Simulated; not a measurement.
Consider Cs in the bcc (W type) structure (space group Im-3m, No. 229; a = 6.011 Å).

It is then changed as follows: every Cs is replaced by Sr, then cell and atoms are relaxed.

Levels (PAW): PBEsol (420 eV, no SOC); r2SCAN (500 eV, no SOC).

The geometry is relaxed with PBEsol.

| Quantity | Result |
|---|---|
| PBEsol pressure | 0.0 GPa |

With r2SCAN at the same geometry, the pressure goes from zero to 1.1 GPa.

Single points use the geometry relaxed with PBEsol. Their cutoffs differ, which shifts pressures a little. Stability against distortions was not tested. The final runs are not spin-polarised. This is not the structure that Sr has at room temperature and ambient pressure.
